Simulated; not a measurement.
Consider a periodic stack without vacuum, fcc Rh (0 0 1) on cubic SrTiO3 (0 0 1) (film strained to the substrate, started from cuts of the bulks and a machine-learned relaxation; slabs Sr4O10Ti3 and Rh12, which can lie off the formulas): substrate slab Sr4O10Ti3, film Rh12, surface cells [[0, 1], [-1, 0]] and [[0, -1], [2, 1]], film strained by +2.8 and +2.8 %, outermost planes OSr/OSr and Rh/Rh as cut, which need not be the usual terminations and can put a slab off its formula. Its start:

```
CELL_PARAMETERS angstrom
      3.93679     0.00000    -0.00250
      0.00000     3.93679     0.00891
      0.63928     1.04430    27.02166
ATOMIC_POSITIONS crystal
  Sr 0.99732 0.99514 0.05503
  O  0.49799 0.49628 0.05392
  Sr 0.97027 0.95271 0.19903
  Ti 0.48462 0.47485 0.12321
  O  0.98413 0.47330 0.12581
  O  0.48324 0.97403 0.12582
  O  0.47170 0.45267 0.19949
  Sr 0.94732 0.91115 0.34483
  Ti 0.45653 0.43193 0.27195
  O  0.95969 0.43168 0.27216
  O  0.45888 0.93174 0.27217
  O  0.44889 0.41104 0.34490
  Sr 0.93029 0.86930 0.48814
  Ti 0.43793 0.38940 0.42063
  O  0.93834 0.39014 0.41842
  O  0.43793 0.88995 0.41842
  O  0.42878 0.36879 0.49030
  Rh 0.62855 0.17042 0.66962
  Rh 0.12778 0.67245 0.66966
  Rh 0.13779 0.19278 0.60396
  Rh 0.63660 0.68913 0.60428
  Rh 0.60857 0.12947 0.80678
  Rh 0.10887 0.62964 0.80679
  Rh 0.11879 0.15169 0.73854
  Rh 0.61868 0.65074 0.73846
  Rh 0.58468 0.08968 0.94112
  Rh 0.08601 0.58839 0.94115
  Rh 0.09653 0.10852 0.87565
  Rh 0.59731 0.60899 0.87572
```

The start was prepared with a machine-learned potential, and the result is one local minimum, with the in-plane cell held and forces under 0.04 eV/Å; the film can end far from its bulk form.

Method: PBE (plane waves to 420 eV, PAW). Scalar-relativistic, without spin–orbit coupling; the runs are not spin-polarised; PBE gaps are too small against experiment. Its k-point mesh 8×8×1, Fermi–Dirac width 0.05 eV.

Predict the relaxed interface.


```
Property                                                                                   Result
--------------------------------------------------------------------------------  ---------------
interface area                                                                            15.5 Å²
period                                                                                    26.71 Å
heights between the nearest atoms of the two slabs at the two interfaces          2.07 and 3.10 Å
Rh–Sr contacts across the interfaces within 1.22 times the sum of covalent radii   7, mean 3.52 Å
O–Rh contacts across the interfaces within 1.22 times the sum of covalent radii    1, mean 2.07 Å
```
